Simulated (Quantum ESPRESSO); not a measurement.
Checking a run of Quantum ESPRESSO on a (001) slab of Tc (cut from a double-hcp parent of space group no. 194, not the hcp ground state of the metal; 4 atoms in the cell). The aim is a self-consistent single point with DFT, PBE, plane waves, SSSP 1.1.2 efficiency (PBE) pseudopotentials.

Cell that was meant: a = 2.8067 Å, b = 2.8067 Å, c = 22.5772 Å, α = 90.00°, β = 90.00°, γ = 120.00°.

Part of the input:

```fortran
  celldm(3) = 8.043900031349,
  nat = 4,
  ntyp = 1,
  ecutwfc = 18,
  occupations = 'smearing',
  smearing = 'fd',
  degauss = 0.0073499,
```

The program printed (abridged):

```
     G-vector sticks info
     --------------------
     sticks:   dense  smooth     PW     G-vecs:    dense   smooth      PW
   [... lines left out ...]
        k(    1) = (   0.0000000   0.0000000   0.0000000), wk =   0.0246914
        k(    2) = (   0.0000000   0.1283001   0.0000000), wk =   0.1481481
        k(    3) = (   0.0000000   0.2566001   0.0000000), wk =   0.1481481
   [... 9 lines left out ...]

     Dense  grid:    10681 G-vectors     FFT dimensions: (  15,  15, 120)

     Initial potential from superposition of free atoms

     starting charge      59.9971, renormalised to      60.0000

     negative rho (up, down):  2.584E-04 0.000E+00
     Self-consistent Calculation

     iteration #  1     ecut=    18.00 Ry     beta= 0.30

     negative rho (up, down):  3.378E-08 0.000E+00

     total energy              =    -643.22761280 Ry
     estimated scf accuracy    <       2.03260599 Ry

     iteration #  2     ecut=    18.00 Ry     beta= 0.30

     total energy              =    -643.03521324 Ry
     estimated scf accuracy    <       1.01233061 Ry

     iteration #  3     ecut=    18.00 Ry     beta= 0.30

     total energy              =    -643.05799692 Ry
     estimated scf accuracy    <       0.12470943 Ry

   [... 22 blocks of this kind left out ...]

     iteration # 26     ecut=    18.00 Ry     beta= 0.30

     total energy              =    -643.05613609 Ry
     estimated scf accuracy    <          1.2E-10 Ry

     iteration # 27     ecut=    18.00 Ry     beta= 0.30
     End of self-consistent calculation

     the Fermi energy is     5.5797 ev

!    total energy              =    -643.05613609 Ry
     estimated scf accuracy    <          6.8E-11 Ry
     smearing contrib. (-TS)   =      -0.01102291 Ry
     internal energy E=F+TS    =    -643.04511319 Ry

     convergence has been achieved in  27 iterations

     Forces acting on atoms (cartesian axes, Ry/au):

     atom    1 type  1   force =     0.00000000   -0.00000000   -0.01621319
     atom    2 type  1   force =     0.00000000    0.00000000   -0.05825310
     atom    3 type  1   force =     0.00000000    0.00000000    0.00943999
     atom    4 type  1   force =     0.00000000    0.00000000    0.06502630

     Total force =     0.089296     Total SCF correction =     0.000036

          total   stress  (Ry/bohr**3)                   (kbar)     P=    -1219.79
  -0.00832583   0.00000000   0.00000000        -1224.77        0.00        0.00
   0.00000000  -0.00832583  -0.00000000            0.00    -1224.77       -0.00
   0.00000000  -0.00000000  -0.00822414            0.00       -0.00    -1209.81

   JOB DONE.
```

Problem. Is anything amiss in this input, and did it matter?

Solution. The run is not sound. The fault is a basis or grid far too coarse for these potentials. The error of an incomplete plane-wave basis or grid does not cancel at such settings. To fix it, restore the cutoff that the potentials need and check convergence. The run converged in 27 iterations without an error; against the sound input the free energy rises by 6.09 eV/atom and the largest force goes from 1.793 to 1.672 eV/Å.

The sound input it was made from differs as follows (other fixes are possible):
```diff
-  ecutwfc = 18,
+  ecutwfc = 60,
```

With that input, the run converged in 25 iterations: free energy E − TS -8773.5902 eV; Fermi level (on the code's own zero) 5.57 eV; pressure averaged over the cell with its vacuum -7.36 GPa; largest force (vector length) 1.793 eV/Å (DFT, PBE, plane waves, SSSP 1.1.2 efficiency (PBE) pseudopotentials).

On the sound input: the starting cell comes from a database of computed structures (which also holds hypothetical and non-ambient phases and stackings), without a prior relaxation at this level. The slab is cut from that crystal, and its faces are unrelaxed. Its lattice was rescaled in the plane by a random factor within 2.5 % of one. Spin polarisation is off. The two faces of this cut differ, and no dipole correction was used. Forces in this geometry exceed 1 eV/Å.
